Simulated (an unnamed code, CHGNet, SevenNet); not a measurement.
How the lattice parameter c of MgSe (P6₃mc, No. 186; start mp-1018040; another space group than a measured phase of this formula) moves with the method

No measured value is used here.

Question: Put these levels in order of the lattice parameter c that they give for MgSe (P6₃mc, No. 186; start mp-1018040; another space group than a measured phase of this formula), smallest first: CHGNet 0.3.0 (CHGNet), LDA (unnamed code), PBE (unnamed code), PBE-D3(BJ) (unnamed code), SevenNet-0 (SevenNet).

Answer: LDA (6.714 Å), PBE-D3(BJ) (6.773 Å), PBE (6.865 Å), SevenNet-0 (6.916 Å), CHGNet 0.3.0 (7.009 Å)

PBE, SevenNet-0, PBE-D3(BJ), LDA, CHGNet 0.3.0: the relaxation could not lower the start's symmetry, so the cell can be a saddle point above a distorted one. The unnamed code's density-functional and Hartree–Fock values are scalar-relativistic unless marked +SOC, with PAW data made under PBE.

Machine-learned potentials (CHGNet 0.3.0, SevenNet-0) are trained on DFT data, which may include these solids.

A start named mp-… is a Materials Project structure, which can be a computed phase never made.
